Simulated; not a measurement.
# AuI (P4₂/ncm, No. 138): properties by level of theory

| level (code) | lattice constant a (Å) | lattice parameter c (Å) |
|---|---|---|
| PBE | … | 14.677 |
| PBEsol | 4.206 | … |
| r²SCAN+rVV10 | … | 14.135 |

Problem. Fill in the missing entries.

Solution. 
- PBE, lattice constant a (Å): 4.598
- PBEsol, lattice parameter c (Å): 14.176
- r²SCAN+rVV10, lattice constant a (Å): 4.250

The program's density-functional and Hartree–Fock values are scalar-relativistic unless marked +SOC, with PAW data made under PBE.
